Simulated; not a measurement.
```
TeS2
1.0
   -3.79247     3.79708     3.51795
    3.79247    -3.79708     3.51795
    3.79247     3.79708    -3.51795
S Te
4 2
Direct
  0.82474   0.82399   0.64873
  0.32474   0.67601   0.00075
  0.67526   0.32399   0.99925
  0.17526   0.17601   0.35127
  0.75000   0.75000   0.00000
  0.25000   0.25000   0.00000
```

No spin polarisation.

All numbers come from plane-wave PAW DFT at the PBE level (unnamed code 420 eV), no spin-orbit coupling. k-mesh 9×9×9 (Γ-centred); smearing 0.05 eV (Fermi–Dirac).

**Question.** Predict the valence-band top at Γ and band gap.

**Answer.** 
- Valence-band top at Γ (three highest levels, from the VBM): 0.00, -1.14, -1.19 eV
- Band gap: 0.10 eV

With Te present, leaving out spin-orbit coupling can shift gaps and masses markedly. A substituted structure can be a hypothetical phase: it was relaxed in the symmetry of its start and not tested for stability. A zero or small gap at this level can be the functional's error rather than a property of the material.
